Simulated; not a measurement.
BeSe (F-43m), the program with PBEsol, rigid bands: N_c = 1.88e19 cm⁻³ at 300 K and an electron conductivity mass of 0.350 mₑ.

**Question.** For 1e16 electrons per cm³ at 300 K, place the Fermi level, estimate the Seebeck coefficient of a parabolic band with constant τ, and give mobility and conductivity for τ = 20 fs.

**Answer.** The level lies k_BT ln(N_c/n) = 0.195 eV below the conduction-band minimum. S ≈ −(k_B/e)[ln(N_c/n) + 5/2] = -865 μV/K, against -862 μV/K from the full bands (mean over directions). μ = eτ/m = 101 cm²/(V·s) and σ = neμ = 0.161 S/cm. τ is assumed, not computed.

Band transport and this doping are assumed; polarons and phonon drag are left out. Spin-orbit coupling is left out.
